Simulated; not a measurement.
Starting structure for the (111)A surface of zinc-blende GaAs, from a spin-polarised start, Ga-terminated, 2x2 Ga vacancy (bottom of the slab: 3 H on 4 bottom sites).

```yaml
crystal:
  lattice:
    - [8.12558, 0.00000, 0.00000]
    - [-4.06279, 7.03696, 0.00000]
    - [0.00000, 0.00000, 28.50000]
  atoms:
    - { symbol: As, position: [0.00000, 0.00000, 0.33823] }
    - { symbol: As, position: [0.50000, 0.00000, 0.33823] }
    - { symbol: As, position: [0.00000, 0.50000, 0.33823] }
    - { symbol: As, position: [0.50000, 0.50000, 0.33823] }
    - { symbol: Ga, position: [0.33333, 0.16667, 0.36733] }
    - { symbol: Ga, position: [0.83333, 0.16667, 0.36733] }
    - { symbol: Ga, position: [0.33333, 0.66667, 0.36733] }
    - { symbol: Ga, position: [0.83333, 0.66667, 0.36733] }
    - { symbol: As, position: [0.33333, 0.16667, 0.45462] }
    - { symbol: As, position: [0.83333, 0.16667, 0.45462] }
    - { symbol: As, position: [0.33333, 0.66667, 0.45462] }
    - { symbol: As, position: [0.83333, 0.66667, 0.45462] }
    - { symbol: Ga, position: [0.16667, 0.33333, 0.48372] }
    - { symbol: Ga, position: [0.66667, 0.33333, 0.48372] }
    - { symbol: Ga, position: [0.16667, 0.83333, 0.48372] }
    - { symbol: Ga, position: [0.66667, 0.83333, 0.48372] }
    - { symbol: As, position: [0.16667, 0.33333, 0.57102] }
    - { symbol: As, position: [0.66667, 0.33333, 0.57102] }
    - { symbol: As, position: [0.16667, 0.83333, 0.57102] }
    - { symbol: As, position: [0.66667, 0.83333, 0.57102] }
    - { symbol: Ga, position: [0.00000, 0.00000, 0.60012] }
    - { symbol: Ga, position: [0.50000, 0.00000, 0.60012] }
    - { symbol: Ga, position: [0.00000, 0.50000, 0.60012] }
    - { symbol: Ga, position: [0.50000, 0.50000, 0.60012] }
    - { symbol: As, position: [0.00000, 0.00000, 0.68741] }
    - { symbol: As, position: [0.50000, 0.00000, 0.68741] }
    - { symbol: As, position: [0.00000, 0.50000, 0.68741] }
    - { symbol: As, position: [0.50000, 0.50000, 0.68741] }
    - { symbol: Ga, position: [0.83333, 0.16667, 0.71651] }
    - { symbol: Ga, position: [0.33333, 0.66667, 0.71651] }
    - { symbol: Ga, position: [0.83333, 0.66667, 0.71651] }
    - { symbol: H, position: [0.00000, 0.00000, 0.28349] }
    - { symbol: H, position: [0.50000, 0.00000, 0.28349] }
    - { symbol: H, position: [0.00000, 0.50000, 0.28349] }
```

These are PBE (plane waves to 420 eV, PAW) values and carry that method's errors.

Slab: 34 atoms, 12.3 Å thick at the start with caps and adatoms (thin: gaps and levels are the slab's own); k 3x3x1, smearing 0.025 eV, dipole-corrected; 8 atoms held, the rest relaxed; start symmetry kept, larger cells not searched; spin-polarised from one start with parallel moments (other orders not tried), no spin-orbit, no U. Held atoms (counted from 1): 9, 10, 11, 12, 13, 14, 15, 16.

Which atoms move most when this structure relaxes, how far, and what energy is gained?

the energy falls by 3.16 eV. It is one candidate, not shown to be the stable structure of the face. Moves over a fifth of the largest (Å, atoms counted from 1):

| atom | Δx | Δy | Δz |
|---|---|---|---|
| Ga29 | 0.00 | -0.18 | -0.70 |
| Ga30 | 0.16 | 0.09 | -0.70 |
| Ga31 | -0.16 | 0.09 | -0.70 |
| As4 | 0.00 | 0.00 | -0.35 |
| As25 | 0.25 | 0.14 | 0.08 |
| As26 | -0.25 | 0.14 | 0.08 |
| As28 | 0.00 | -0.29 | 0.08 |
| H32 | -0.03 | 0.02 | 0.21 |
| H33 | 0.03 | 0.02 | 0.21 |
| H34 | 0.00 | -0.03 | 0.21 |
| Ga5 | 0.00 | 0.18 | 0.00 |
| Ga7 | 0.16 | -0.09 | 0.00 |
| Ga8 | -0.16 | -0.09 | 0.00 |
| As1 | 0.03 | -0.02 | 0.17 |
| As2 | -0.03 | -0.02 | 0.17 |
| As3 | 0.00 | 0.03 | 0.17 |

Path of the relaxation:

| step | E − E_final (eV) |
|---|---|
| 1 | 3.163 |
| 2 | 1.406 |
| 3 | 0.519 |
| 4 | 0.157 |
| 5 | 0.020 |
| 6 | 0.003 |
| 7 | 0.000 |
| 8 | 0.000 |
